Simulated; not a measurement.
Unnamed-code run on a (100) slab of Mg2Ge (cut from a parent of space group no. 225; 24 atoms in the cell): self-consistent single point.

Method of the run: PBE, PAW files (plane waves; the unnamed code).

The change in words: 1 x 2 x 1 supercell, mesh divided and rounded up; kpoints.mp_grid.grid: 5 5 1 → 5 3 1. Reference geometry:
```yaml
crystal:
  lattice:
    - [4.56182, 0.00000, 0.00000]
    - [-4.56182, 4.56182, 0.00000]
    - [0.00000, 0.00000, 23.14500]
  atoms:
    - { symbol: Ge, position: [0.00000, 0.00000, 0.46560] }
    - { symbol: Ge, position: [0.00000, 0.50000, 0.32802] }
    - { symbol: Ge, position: [0.00000, 0.00000, 0.74077] }
    - { symbol: Ge, position: [0.00000, 0.50000, 0.60318] }
    - { symbol: Mg, position: [0.50000, 0.00000, 0.25923] }
    - { symbol: Mg, position: [0.50000, 0.50000, 0.25923] }
    - { symbol: Mg, position: [0.50000, 0.50000, 0.39682] }
    - { symbol: Mg, position: [0.50000, 0.00000, 0.39682] }
    - { symbol: Mg, position: [0.50000, 0.00000, 0.53440] }
    - { symbol: Mg, position: [0.50000, 0.50000, 0.53440] }
    - { symbol: Mg, position: [0.50000, 0.50000, 0.67198] }
    - { symbol: Mg, position: [0.50000, 0.00000, 0.67198] }
```

Reference input (self-consistent single point, DFT, PBE, plane waves, PAW files): basis.ecutwfc = 420 eV; kpoints.mp_grid.grid = 5 5 1; hamiltonian.xc = pbe; hamiltonian.pseudopotentials = {kind: paw} (the program's default PAW files); scf.occupations.method = gaussian; scf.occupations.width = 0.1 eV. This run's input differs from it in these lines:

Unnamed-code input:
```diff
@@ -3,3 +3,3 @@
     - [4.561816, 0.000000, 0.000000]
-    - [-4.561816, 4.561816, 0.000000]
+    - [-9.123632, 9.123632, 0.000000]
     - [0.000000, 0.000000, 23.145000]
@@ -7,13 +7,25 @@
     - { symbol: Ge, position_ang: [0.000000, 0.000000, 10.776405] }
+    - { symbol: Ge, position_ang: [-4.561816, 4.561816, 10.776405] }
     - { symbol: Ge, position_ang: [-2.280908, 2.280908, 7.592092] }
+    - { symbol: Ge, position_ang: [-6.842724, 6.842724, 7.592092] }
     - { symbol: Ge, position_ang: [0.000000, 0.000000, 17.145006] }
+    - { symbol: Ge, position_ang: [-4.561816, 4.561816, 17.145006] }
     - { symbol: Ge, position_ang: [-2.280908, 2.280908, 13.960694] }
+    - { symbol: Ge, position_ang: [-6.842724, 6.842724, 13.960694] }
     - { symbol: Mg, position_ang: [2.280908, 0.000000, 5.999994] }
+    - { symbol: Mg, position_ang: [-2.280908, 4.561816, 5.999994] }
     - { symbol: Mg, position_ang: [0.000000, 2.280908, 5.999994] }
+    - { symbol: Mg, position_ang: [-4.561816, 6.842724, 5.999994] }
     - { symbol: Mg, position_ang: [0.000000, 2.280908, 9.184306] }
+    - { symbol: Mg, position_ang: [-4.561816, 6.842724, 9.184306] }
     - { symbol: Mg, position_ang: [2.280908, 0.000000, 9.184306] }
+    - { symbol: Mg, position_ang: [-2.280908, 4.561816, 9.184306] }
     - { symbol: Mg, position_ang: [2.280908, 0.000000, 12.368595] }
+    - { symbol: Mg, position_ang: [-2.280908, 4.561816, 12.368595] }
     - { symbol: Mg, position_ang: [0.000000, 2.280908, 12.368595] }
+    - { symbol: Mg, position_ang: [-4.561816, 6.842724, 12.368595] }
     - { symbol: Mg, position_ang: [0.000000, 2.280908, 15.552908] }
+    - { symbol: Mg, position_ang: [-4.561816, 6.842724, 15.552908] }
     - { symbol: Mg, position_ang: [2.280908, 0.000000, 15.552908] }
+    - { symbol: Mg, position_ang: [-2.280908, 4.561816, 15.552908] }
 basis:
@@ -21,3 +33,3 @@
 kpoints:
-  mp_grid: { grid: [5, 5, 1] }
+  mp_grid: { grid: [5, 3, 1] }
 hamiltonian:
```

Output, abridged:

```
SCF iter   1: F=—  HF=-65144.823512 eV  |F-HF|=—  |Δ(HF+E_count)|=         —  Δρ=2.59e-2  dr2=9.47e1  ethr=3.10e-3  ⟨swp⟩=13.6  Hψ=6387  notcnv=0  defer=19
all-band conjugate gradients solve this SCF's bands
preconditioner: auto → LDOS
SCF iter   2: F=—  HF=-65140.702174 eV  |F-HF|=—  |Δ(HF+E_count)|=    4.12e0  Δρ=1.07e-2  dr2=3.78e0  ethr=3.10e-3  ⟨swp⟩=3.0  Hψ=1858  notcnv=0  defer=164
   [... lines left out ...]
SCF iter   8: F=—  HF=-65140.187745 eV  |F-HF|=—  |Δ(HF+E_count)|=   1.56e-5  Δρ=4.43e-5  dr2=3.76e-5  ethr=2.56e-7  ⟨swp⟩=2.0  Hψ=1649  notcnv=0  defer=163
SCF iter   9: F=—  HF=-65140.187668 eV  |F-HF|=—  |Δ(HF+E_count)|=   7.74e-5  Δρ=1.62e-5  dr2=7.83e-6  ethr=1.38e-8  ⟨swp⟩=2.1  Hψ=1896  notcnv=0  defer=163
SCF iter  10: F=—  HF=-65140.187669 eV  |F-HF|=—  |Δ(HF+E_count)|=   7.58e-7  Δρ=5.53e-6  dr2=9.57e-7  ethr=2.88e-9  ⟨swp⟩=2.0  Hψ=1649  notcnv=0  defer=163
SCF iter  11: F=-65140.187669 eV  HF=-65140.187669 eV  |F-HF|=3.70e-8  |Δ(HF+E_count)|=   4.58e-8  Δρ=2.10e-6  dr2=9.41e-8  ethr=3.68e-11  ⟨swp⟩=15.6  Hψ=7467  notcnv=0
SCF 1 converged in 11 iterations: F = -65140.187669 eV  dr2 = 9.41e-8
Free energy (F): -65140.187669 eV
Internal energy: -65140.136726 eV  (E = F + TS)
E sigma→0 (E₀):  -65140.162197 eV
Entropy (-TS):   -0.050943 eV (-2.123 meV/atom)
Fermi energy:    1.682446 eV
--- Forces (eV/Å), atoms counted from 1 ---
  atom   1  Ge     0.00000000     0.00000000    -0.15591498
  atom   2  Ge    -0.00000000    -0.00000000    -0.15591498
  atom   3  Ge     0.00000000     0.00000000    -0.09414804
  atom   4  Ge     0.00000000     0.00000000    -0.09414804
  atom   5  Ge     0.00000000     0.00000000    -0.04600379
  atom   6  Ge     0.00000000     0.00000000    -0.04600379
  atom   7  Ge    -0.00000000     0.00000000    -0.39572931
  atom   8  Ge     0.00000000     0.00000000    -0.39572931
   [... lines left out ...]
  atom  24  Mg     0.00000000    -0.00000000     0.36100626
--- Stress (GPa, compression-positive) ---
       -0.501617      -0.005333       0.000000
       -0.005333      -0.747893       0.000000
        0.000000       0.000000       0.623908
  P = ⅓ Tr σ = -0.2085 GPa (-2.085 kbar)
  The stress holds the Pulay correction. Without it, at fixed plane waves, as pw.x and ABINIT print it: P = -0.2142 GPa
```

The run converged in 11 iterations. Against the reference run the free energy drops by 3.2 meV/atom and the largest force goes from 0.380 to 0.396 eV/Å. Both cells describe the same slab, so these differences come with the changed mesh, not from the supercell itself. The new mesh samples the two in-plane directions unequally, which lets the electron density break the slab's fourfold symmetry. The force on the topmost Ge changes far more, from -0.259 to -0.046 eV/Å along z, so the forces near this face depend strongly on the mesh and on the symmetry that it keeps.

The starting cell comes from a database of computed structures (which also holds hypothetical and non-ambient phases and stackings), without a prior relaxation at this level. The slab is cut from that crystal, and its faces are unrelaxed. Its lattice was rescaled in the plane by a random factor within 2.5 % of one. Spin polarisation is off, though cut faces can carry moments; the slab shows no gap. The two faces of this cut differ, and no dipole correction was used.

The mesh has a lower symmetry than the crystal, so forces and shears that the space group forbids can appear. Here they are large: the Mg atoms of the layer below the topmost Ge are equivalent in the crystal's symmetry, yet feel 0.149 or 0.361 eV/Å along z, where the reference run gives 0.342 eV/Å on each.

Cost on one core of a shared machine: roughly 4 min.
